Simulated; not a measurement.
A set of related cells and their Bader charge of metal.

Cell A: a cell of composition CuSi24O48, 2.30 g/cm³, lattice held at the given values, so it may be under stress; spin state with PBE: net moment 1.0 μB a cell, k-point mesh 2×2×2.
```xyz
73
Lattice="10.2864 0.0000 0.0000 0.0000 10.2864 0.0000 0.0000 0.0000 10.2864" Properties=species:S:1:pos:R:3 pbc="T T T"
O      0.7650     2.4168     1.0121
O      1.3513     2.4447     3.7581
O      4.9566    10.1504     6.0507
Si     2.8378     1.8488     3.5087
Si     3.2813     6.9490     1.3485
Si     8.8701     4.7983     4.8703
O      7.3420     4.6463     5.3701
Si     9.6350     1.5958     1.2779
O      8.2069     9.2886     3.1290
Si     1.6098     2.6386     9.8958
Si     5.4529     8.9360     0.3478
Si     8.2379     6.3008     2.0954
O     10.1608     8.2670     6.1532
O      9.1843     2.0072     2.7829
O      1.6551     4.2187     9.4339
Si     0.5439     9.6953     5.6972
O      3.1629     2.0674     9.9885
Si     9.8289     0.8064     8.1912
O      8.5715     7.2641     8.0654
O      6.1536     8.4968     4.6141
O      6.8838     7.0046     2.6825
O      3.3050     5.9718     8.1905
O      3.6168     5.5355     2.1043
O      7.7634     5.5113     0.7558
Si     4.5613     4.2240     2.3601
O      5.5341     4.1833     1.0120
O      3.4546     1.7514     5.0131
Si     6.5336     4.8859    10.1586
O      9.1318     9.7317     8.8223
O      2.0060     9.3143     5.0058
O      0.6304     1.7442     8.9516
O      9.7988    -0.0428     1.1765
O      0.5685     8.8352     3.0325
O      0.7595     6.4459     8.1295
Si     4.8473     6.0816     7.6871
O      5.1370     7.5538     6.9854
O      6.8080     8.6597     9.7116
O      5.0249     4.9657     6.5021
Si     2.1164     9.1883     3.3487
O      5.8809     9.3469     1.9016
O      9.2411     7.4901     1.5385
O      2.7277     0.3409     2.8395
O      4.5581     7.5746     0.5297
O      8.3861     1.9673     0.3134
O      4.4724    10.0364     9.8899
O      5.7675     5.8301     9.0395
Si     7.5353     2.2672     9.2420
O      8.9110     5.4001     3.3143
O      5.3018     4.3552     3.8180
O      7.2962     3.8589     9.1475
O      6.0124     1.6703     9.3779
Si     6.7328     8.5778     3.0978
Si     4.5717     1.4304     6.1433
Si     9.5049     8.9842     2.1743
O      8.4699     1.7533     7.9775
O      9.5821     5.7671     5.9812
Si     4.4162     1.2736     9.2453
O      7.1540     9.2239     7.0844
Si     5.8476     8.8103     6.1908
O     10.0328     0.5345     4.7624
O      3.6837     2.8351     2.5044
Si     1.9443     5.8082     9.0726
O      5.7590     2.5268     5.8229
O      2.1179     6.6398     0.2143
O      4.0192     1.5507     7.6783
Si     7.8937     8.7123     8.4599
O      0.5911     0.2862     7.0600
O      9.5472     3.3109     5.0025
Si     9.8692     6.9364     7.0900
O      2.9296     7.9995     2.5714
Si     5.8237     4.1102     5.3587
Si    10.1040     2.0528     4.1287
Cu     2.0732     5.4752     4.8110
```

Cell B: a cell of composition AgSi24O48, 2.36 g/cm³, lattice held at the given values, so it may be under stress; spin state with PBE: net moment 1.0 μB a cell, k-point mesh 2×2×2.
```yaml
crystal:
  lattice:
    - [10.28639, 0.00000, 0.00000]
    - [0.00000, 10.28639, 0.00000]
    - [0.00000, 0.00000, 10.28639]
  atoms:
    - { symbol: O, position: [0.07377, 0.23430, 0.09750] }
    - { symbol: O, position: [0.13080, 0.23739, 0.36438] }
    - { symbol: O, position: [0.48159, 0.98615, 0.58562] }
    - { symbol: Si, position: [0.27549, 0.17964, 0.34051] }
    - { symbol: Si, position: [0.31936, 0.67582, 0.13071] }
    - { symbol: Si, position: [0.86178, 0.46630, 0.47393] }
    - { symbol: O, position: [0.71310, 0.45124, 0.52177] }
    - { symbol: Si, position: [0.93606, 0.15475, 0.12383] }
    - { symbol: O, position: [0.79817, 0.90220, 0.30450] }
    - { symbol: Si, position: [0.15604, 0.25691, 0.96143] }
    - { symbol: Si, position: [0.53025, 0.86936, 0.03453] }
    - { symbol: Si, position: [0.80104, 0.61213, 0.20389] }
    - { symbol: O, position: [0.98708, 0.80353, 0.59750] }
    - { symbol: O, position: [0.89216, 0.19553, 0.26994] }
    - { symbol: O, position: [0.16035, 0.41078, 0.91749] }
    - { symbol: Si, position: [0.05231, 0.94245, 0.55322] }
    - { symbol: O, position: [0.30725, 0.20181, 0.97013] }
    - { symbol: Si, position: [0.95533, 0.07913, 0.79546] }
    - { symbol: O, position: [0.83318, 0.70725, 0.78460] }
    - { symbol: O, position: [0.59950, 0.82405, 0.44935] }
    - { symbol: O, position: [0.66909, 0.68049, 0.26026] }
    - { symbol: O, position: [0.32148, 0.58066, 0.79698] }
    - { symbol: O, position: [0.35282, 0.53826, 0.20336] }
    - { symbol: O, position: [0.75533, 0.53492, 0.07385] }
    - { symbol: Si, position: [0.44364, 0.41027, 0.22902] }
    - { symbol: O, position: [0.53875, 0.40567, 0.09837] }
    - { symbol: O, position: [0.33517, 0.17024, 0.48690] }
    - { symbol: Si, position: [0.63578, 0.47453, 0.98777] }
    - { symbol: O, position: [0.88763, 0.94716, 0.85765] }
    - { symbol: O, position: [0.19466, 0.90567, 0.48632] }
    - { symbol: O, position: [0.06121, 0.17077, 0.86859] }
    - { symbol: O, position: [0.95237, 0.99550, 0.11463] }
    - { symbol: O, position: [0.05560, 0.85817, 0.29441] }
    - { symbol: O, position: [0.07372, 0.62732, 0.79038] }
    - { symbol: Si, position: [0.47149, 0.59112, 0.74795] }
    - { symbol: O, position: [0.49952, 0.73423, 0.67968] }
    - { symbol: O, position: [0.66208, 0.84285, 0.94494] }
    - { symbol: O, position: [0.48853, 0.48235, 0.63282] }
    - { symbol: Si, position: [0.20585, 0.89316, 0.32524] }
    - { symbol: O, position: [0.57166, 0.90844, 0.18588] }
    - { symbol: O, position: [0.89846, 0.72769, 0.14945] }
    - { symbol: O, position: [0.26504, 0.03300, 0.27550] }
    - { symbol: O, position: [0.44311, 0.73706, 0.05094] }
    - { symbol: O, position: [0.81481, 0.18999, 0.02948] }
    - { symbol: O, position: [0.43506, 0.97675, 0.96275] }
    - { symbol: O, position: [0.56094, 0.56657, 0.87940] }
    - { symbol: Si, position: [0.73252, 0.22050, 0.89747] }
    - { symbol: O, position: [0.86641, 0.52512, 0.32280] }
    - { symbol: O, position: [0.51488, 0.42278, 0.37124] }
    - { symbol: O, position: [0.71027, 0.37540, 0.88907] }
    - { symbol: O, position: [0.58406, 0.16342, 0.90998] }
    - { symbol: Si, position: [0.65481, 0.83319, 0.30161] }
    - { symbol: Si, position: [0.44378, 0.13825, 0.59662] }
    - { symbol: Si, position: [0.92414, 0.87285, 0.21134] }
    - { symbol: O, position: [0.82321, 0.17099, 0.77430] }
    - { symbol: O, position: [0.92974, 0.56029, 0.58285] }
    - { symbol: Si, position: [0.42904, 0.12404, 0.89847] }
    - { symbol: O, position: [0.69451, 0.89768, 0.68965] }
    - { symbol: Si, position: [0.56842, 0.85625, 0.60197] }
    - { symbol: O, position: [0.97483, 0.05185, 0.46222] }
    - { symbol: O, position: [0.35793, 0.27544, 0.24287] }
    - { symbol: Si, position: [0.18874, 0.56514, 0.88222] }
    - { symbol: O, position: [0.55911, 0.24515, 0.56627] }
    - { symbol: O, position: [0.20576, 0.64604, 0.02094] }
    - { symbol: O, position: [0.38992, 0.14846, 0.74587] }
    - { symbol: Si, position: [0.76723, 0.84795, 0.82295] }
    - { symbol: O, position: [0.05698, 0.02770, 0.68565] }
    - { symbol: O, position: [0.92799, 0.32182, 0.48618] }
    - { symbol: Si, position: [0.95891, 0.67464, 0.68945] }
    - { symbol: O, position: [0.28534, 0.77774, 0.24985] }
    - { symbol: Si, position: [0.56569, 0.39907, 0.52111] }
    - { symbol: Si, position: [0.98169, 0.19961, 0.40082] }
    - { symbol: Ag, position: [0.21155, 0.53591, 0.47858] }
```

Cell C: a cell of composition RuSi24O48, 2.35 g/cm³, lattice held at the given values, so it may be under stress; spin state with PBE: net moment 2.0 μB a cell, k-point mesh 2×2×2.
```yaml
crystal:
  lattice:
    - [10.28639, 0.00000, 0.00000]
    - [0.00000, 10.28639, 0.00000]
    - [0.00000, 0.00000, 10.28639]
  atoms:
    - { symbol: O, position: [0.07308, 0.24965, 0.09899] }
    - { symbol: O, position: [0.14793, 0.24661, 0.35730] }
    - { symbol: O, position: [0.46636, 0.98113, 0.61690] }
    - { symbol: Si, position: [0.29980, 0.17239, 0.33913] }
    - { symbol: Si, position: [0.30681, 0.68596, 0.12034] }
    - { symbol: Si, position: [0.86224, 0.46941, 0.47393] }
    - { symbol: O, position: [0.72028, 0.42995, 0.52633] }
    - { symbol: Si, position: [0.93891, 0.16166, 0.12785] }
    - { symbol: O, position: [0.79054, 0.91745, 0.30701] }
    - { symbol: Si, position: [0.15705, 0.26490, 0.96166] }
    - { symbol: Si, position: [0.52532, 0.87579, 0.03550] }
    - { symbol: Si, position: [0.79089, 0.62078, 0.21127] }
    - { symbol: O, position: [0.97973, 0.81382, 0.59777] }
    - { symbol: O, position: [0.90078, 0.20749, 0.27427] }
    - { symbol: O, position: [0.15674, 0.41709, 0.91242] }
    - { symbol: Si, position: [0.05543, 0.94774, 0.55560] }
    - { symbol: O, position: [0.30861, 0.21365, 0.98021] }
    - { symbol: Si, position: [0.95644, 0.08148, 0.80081] }
    - { symbol: O, position: [0.83067, 0.71245, 0.78728] }
    - { symbol: O, position: [0.58892, 0.84693, 0.45374] }
    - { symbol: O, position: [0.66594, 0.69006, 0.27941] }
    - { symbol: O, position: [0.31757, 0.58080, 0.78560] }
    - { symbol: O, position: [0.33597, 0.54730, 0.18735] }
    - { symbol: O, position: [0.73777, 0.54662, 0.08314] }
    - { symbol: Si, position: [0.45312, 0.35517, 0.24035] }
    - { symbol: O, position: [0.53760, 0.39085, 0.10545] }
    - { symbol: O, position: [0.32618, 0.15967, 0.49692] }
    - { symbol: Si, position: [0.62742, 0.47140, 0.99734] }
    - { symbol: O, position: [0.88590, 0.95121, 0.86299] }
    - { symbol: O, position: [0.19514, 0.90073, 0.48994] }
    - { symbol: O, position: [0.06494, 0.16812, 0.87710] }
    - { symbol: O, position: [0.95880, 0.00257, 0.12437] }
    - { symbol: O, position: [0.04316, 0.85658, 0.30897] }
    - { symbol: O, position: [0.07094, 0.63004, 0.77839] }
    - { symbol: Si, position: [0.47136, 0.58552, 0.74857] }
    - { symbol: O, position: [0.50792, 0.72751, 0.68192] }
    - { symbol: O, position: [0.65779, 0.84829, 0.94648] }
    - { symbol: O, position: [0.49479, 0.47650, 0.63494] }
    - { symbol: Si, position: [0.19604, 0.89304, 0.32781] }
    - { symbol: O, position: [0.56596, 0.91145, 0.18700] }
    - { symbol: O, position: [0.88736, 0.73670, 0.15453] }
    - { symbol: O, position: [0.24967, 0.03275, 0.27719] }
    - { symbol: O, position: [0.43482, 0.74596, 0.04632] }
    - { symbol: O, position: [0.81491, 0.19001, 0.03540] }
    - { symbol: O, position: [0.43268, 0.98662, 0.96602] }
    - { symbol: O, position: [0.54807, 0.55717, 0.88710] }
    - { symbol: Si, position: [0.73432, 0.22531, 0.90282] }
    - { symbol: O, position: [0.86100, 0.52778, 0.32294] }
    - { symbol: O, position: [0.52166, 0.41355, 0.37512] }
    - { symbol: O, position: [0.71559, 0.38074, 0.90057] }
    - { symbol: O, position: [0.58494, 0.16976, 0.90953] }
    - { symbol: Si, position: [0.64820, 0.84523, 0.30753] }
    - { symbol: Si, position: [0.43561, 0.13531, 0.60776] }
    - { symbol: Si, position: [0.91765, 0.88040, 0.21855] }
    - { symbol: O, position: [0.82720, 0.17743, 0.78038] }
    - { symbol: O, position: [0.92050, 0.57306, 0.57741] }
    - { symbol: Si, position: [0.42828, 0.13412, 0.90447] }
    - { symbol: O, position: [0.69414, 0.90283, 0.69193] }
    - { symbol: Si, position: [0.56453, 0.85905, 0.61043] }
    - { symbol: O, position: [0.99180, 0.06537, 0.46281] }
    - { symbol: O, position: [0.44437, 0.19368, 0.26354] }
    - { symbol: Si, position: [0.18520, 0.57140, 0.87202] }
    - { symbol: O, position: [0.55541, 0.23512, 0.57190] }
    - { symbol: O, position: [0.19670, 0.66130, 0.00462] }
    - { symbol: O, position: [0.38168, 0.16294, 0.75491] }
    - { symbol: Si, position: [0.76466, 0.85308, 0.82628] }
    - { symbol: O, position: [0.05671, 0.03125, 0.68948] }
    - { symbol: O, position: [0.95151, 0.33717, 0.48509] }
    - { symbol: Si, position: [0.95254, 0.68293, 0.68649] }
    - { symbol: O, position: [0.27106, 0.78371, 0.24214] }
    - { symbol: Si, position: [0.56922, 0.38802, 0.52527] }
    - { symbol: Si, position: [0.99575, 0.21118, 0.40090] }
    - { symbol: Ru, position: [0.23620, 0.40279, 0.26173] }
```

Cell D: a cell of composition MoSi24O48, 2.35 g/cm³, lattice held at the given values, so it may be under stress; spin state with PBE: net moment 2.0 μB a cell, k-point mesh 2×2×2.
```xyz
73
Lattice="10.2864 0.0000 0.0000 0.0000 10.2864 0.0000 0.0000 0.0000 10.2864" Properties=species:S:1:pos:R:3 pbc="T T T"
O      0.7710     2.5129     1.0426
O      1.2807     2.4798     4.0792
O      5.0683    10.2874     6.0276
Si     2.7885     1.9489     3.6244
Si     3.4889     7.0028     1.4533
Si     8.8825     4.9549     4.1554
O      7.4668     4.8206     5.0155
Si     9.6467     1.7150     1.3942
O      8.2844     9.3161     3.0650
Si     1.6179     2.6740     9.9085
Si     5.4910     9.0401     0.3510
Si     8.0569     6.4994     1.6599
O     10.2530     8.0262     6.3149
O      9.2619     1.9556     2.9708
O      1.6934     4.2522     9.4212
Si     0.5943     9.4381     5.7830
O      3.1693     2.0919    10.0019
Si     9.8640     0.8027     8.1914
O      8.5352     7.2428     8.1986
O      6.2026     8.6020     4.5596
O      6.8620     7.1439     2.5661
O      3.1501     5.9667     7.9242
O      3.7804     5.6655     2.3434
O      7.4194     5.8941     0.3245
Si     4.5407     4.2280     2.3050
O      5.3628     4.2326     0.8508
O      3.5767     1.9162     5.0517
Si     6.3086     4.9369     9.9394
O      9.1918     9.7041     8.8028
O      2.0111     9.0602     4.9959
O      0.6923     1.7418     8.9347
O      9.8171     0.0966     1.1607
O      0.6709     8.7007     2.7574
O      0.8139     6.8219     8.6749
Si     4.7068     6.1340     7.4209
O      5.0228     7.6550     6.8451
O      6.8199     8.7975     9.6987
O      5.0493     5.1158     6.1762
Si     2.1128     9.1769     3.3403
O      5.9248     9.5361     1.8822
O      9.1345     7.6662     1.2379
O      2.5907     0.4381     2.9989
O      4.7397     7.6067     0.5870
O      8.3830     2.2089     0.4983
O      4.4239    10.0449     9.8701
O      5.5355     5.7810     8.7819
Si     7.5347     2.3044     9.3854
O      8.6926     5.2901     2.5565
O      5.4683     4.1304     3.6307
O      7.1699     3.8508     9.0907
O      6.0439     1.6348     9.6022
Si     6.7711     8.7023     3.0430
Si     4.7263     1.5746     6.1618
Si     9.5452     9.0393     2.0486
O      8.4705     1.7253     8.1671
O     10.0202     5.3792     6.8809
Si     4.4526     1.3141     9.2958
O      7.1852     9.1716     7.0614
Si     5.8689     8.8831     6.1366
O     10.1252     0.0899     4.6416
O      3.4847     2.9593     2.5253
Si     2.0392     5.8590     9.1516
O      5.9275     2.6578     5.8362
O      2.4324     6.5348     0.3048
O      4.2009     1.6867     7.7119
Si     7.9124     8.7314     8.4715
O      0.5882     0.1985     7.0347
O      9.6525     2.4685     5.7216
Si     9.9730     6.8715     7.4879
O      3.1170     8.1402     2.5795
Si     5.9739     4.1827     5.1832
Si    10.0775     1.7045     4.3730
Mo     0.3176     4.2311     5.4402
```

All numbers come from an electronic-structure code, plane waves with PAW, the program's default PAW set, cutoff 420 eV. The structures are at rest with PBE, within the held lattices. Neutral cells; Fermi-Dirac smearing of at most 0.05 eV in the solids, energies taken to zero width. Larger cells are relaxed from a start prepared with the learned potential CHGNet till forces fall under 0.03 eV/Å, which some starts already meet. The structures are the rest points that the relaxations reached, not proven lowest. No Hubbard U is applied. No search over spin orders was made beyond those shown. No correction for cell size. A dispersion term ran beside these levels; it doesn't touch the electrons. Electrons of density maxima off the nuclei are shared among the atoms. Mean over the atoms, with the range where they differ; positive means electrons lost.

Give the Bader charge of metal (e) at the level PBE, cell by cell.


| cell | PBE |
|---|---|
| A | 0.11 |
| B | 0.11 |
| C | 0.16 |
| D | 1.08 |

With PBE the value is lowest for A and B and highest for D.
